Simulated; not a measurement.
Take BeBr₂ (space group Ibam, No. 72; a = 5.873 Å, b = 10.800 Å, c = 5.515 Å; made of chains) as the base. Axes: x, y, z lie along a, b, c of the conventional cell.

One thing is altered: uniaxial stress, 1 GPa compression along x, with the cell and atoms free to relax against it.

Levels (PAW): PBEsol (420 eV, without spin-orbit coupling); r2SCAN (500 eV, spin-orbit coupling left out); HSE06 (420 eV, no spin-orbit coupling).

At the geometry relaxed with PBEsol, these levels gave the following band gaps, in shuffled order: (a) 6.53 eV, (b) 6.00 eV, (c) 5.13 eV.

Task: Match each gap to its level.

Result: (a) HSE06; (b) r2SCAN; (c) PBEsol.

Single points use the geometry relaxed with PBEsol. HSE06 gaps are upper bounds (no full band path). Load acts through the strain it causes; cell and atoms are relaxed under it. Stability under load was not tested beyond the relaxation. No dispersion term is included in the PBEsol runs.
